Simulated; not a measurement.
## Ge: pressure series

Base system: Ge in the diamond structure (space group Fd-3m, No. 227; a = 5.674 Å).

Cell and atoms are relaxed at each pressure.

Method: plane-wave PAW DFT at the r2SCAN level (unnamed code 500 eV), no spin-orbit coupling.

| case | electron mass | band gap | width of the top valence band |
|---|---|---|---|
| base | – | 0.36 eV | 4.01 eV |
| pressure −2 GPa | – | 0.06 eV | 3.86 eV |
| pressure −1 GPa | – | 0.22 eV | 3.94 eV |
| pressure 0.9 GPa | 0.022 mₑ (at Γ) | 0.48 eV | 4.07 eV |
| pressure 2.1 GPa | 1.6 mₑ along k, 0.082 mₑ across (L valley) | 0.53 eV | 4.15 eV |
| pressure 4.5 GPa | 1.7 mₑ along k, 0.085 mₑ across (at L) | 0.63 eV | 4.29 eV |
| pressure 9 GPa | 0.91 mₑ along k, 0.18 mₑ across (off the special points) | 0.65 eV | 4.52 eV |
| pressure 15 GPa | 0.91 mₑ along k, 0.17 mₑ across (off the special points) | (withheld) | (withheld) |
| pressure 22.5 GPa | 0.92 mₑ along k, 0.17 mₑ across (off the special points) | 0.47 eV | 5.10 eV |
| pressure 30 GPa | 0.91 mₑ along k, 0.17 mₑ across (off the special points) | 0.38 eV | 5.36 eV |

Question: Complete the table.

Answer: 
- pressure 15 GPa, band gap: 0.57 eV
- pressure 15 GPa, width of the top valence band: 4.80 eV

Load acts through the strain it causes; cell and atoms are relaxed under it. Effective masses come from finite differences of ±0.01 Å⁻¹. Along k means along the line from Γ to the band edge. Stability against distortions was not tested. Measured, Ge leaves this structure (for the β-tin structure) near 10.6 GPa (room temperature; as listed in arXiv:1906.07825). The zero or small gap of Ge under pressure −2 GPa and Ge under pressure −1 GPa can change with the level of theory.
